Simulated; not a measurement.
# How far to go with the k-point mesh: ZrO₂ (I4mm, 3 atoms in the cell)

```
ZrO2
1.0
    0.00000     2.55773     2.55773
    2.55773     0.00000     2.55773
    2.55773     2.55773     0.00000
Zr O
1 2
Direct
  0.00977   0.00977   0.99023
  0.25000   0.25000   0.25000
  0.75000   0.75000   0.75000
```

Method: PBE (plane waves, PAW).

Base settings: basis.ecutwfc = 420 eV; kpoints.mp_grid.grid = 8 8 8; hamiltonian.xc = pbe; hamiltonian.pseudopotentials = {kind: paw} (the program's default PAW files); scf.occupations.method = fermi_dirac; scf.occupations.width = 0.01 eV.

The second cell is the first with its lattice scaled by 0.98.

Only quantities that move along the ladder and can be compared are tabulated.

The count of work is k-points × plane waves × bands × iterations; it is no time. 

The starting cell has typed, rounded lattice constants, without a prior relaxation at this level. Its lattice was rescaled by up to half a per cent. One atom was moved a little off its site on purpose. The program's pressure includes its estimate of the finite-basis (Pulay) stress.

```tsv
kpoints.mp_grid.grid	free energy less the last step's (meV/atom)	energy of the compressed cell less the first (meV/atom)	pressure (GPa)	largest difference of a force vector from the last step's (eV/Å)	gap on the mesh (eV)	count of work / last
2 2 2	178.35	49.52	4.05	0.345	3.038	0.0038
3 3 3	1.41	32.90	0.25	0.022	3.853	0.0056
4 4 4	0.35	33.00	0.30	0.001	3.310	0.012
5 5 5	0.08	32.93	0.31	0.000	3.501	0.017
6 6 6	0.02	32.97	0.31	0.000	3.310	0.028
7 7 7	-0.06	33.00	0.31	0.000	3.397	0.038
8 8 8	-0.05	33.05	0.31	0.000	3.310	0.056
9 9 9	0.00	32.94	0.31	0.000	3.359	0.071
10 10 10	0.01	32.98	0.31	0.000	3.310	0.096
11 11 11	0.00	33.00	0.31	0.000	3.342	0.12
12 12 12	-0.02	33.02	0.31	0.000	3.310	0.15
13 13 13	-0.03	33.03	0.31	0.000	3.332	0.18
14 14 14	0.00	33.00	0.31	0.000	3.310	0.23
16 16 16	-0.01	33.00	0.31	0.000	3.310	0.33
18 18 18	0.00	33.00	0.31	0.000	3.310	0.45
20 20 20	0.00	32.99	0.31	0.000	3.310	0.60
22 22 22	0.00	32.99	0.31	0.000	3.310	0.78
24 24 24	0.00	33.00	0.31	0.000	3.310	1.0
```

Coarsest kpoints.mp_grid.grid that holds the forces within 0.005 eV/Å of the last step, with all finer ones: 4 4 4, at 0.012 of the last step's count of work; the step before is off by 0.022 eV/Å.

Coarsest kpoints.mp_grid.grid that holds the free energy within 1 meV/atom of the last step, with all finer ones: 4 4 4, at 0.012 of the last step's count of work; the step before is off by 1.4 meV/atom.

Coarsest kpoints.mp_grid.grid that holds the energy of the compressed cell less the first within 2 meV/atom of the last step, with all finer ones: 3 3 3, at 0.0056 of the last step's count of work; the step before is off by 17 meV/atom.

The energy difference between the two cells stays within 1 meV/atom of the last step's from 3 3 3 on, the total only from 4 4 4 on: much of the error is common to both cells and cancels.

The gap on the mesh jumps up and down from mesh to mesh; it is no smooth measure of convergence.

Keys are those of the program.
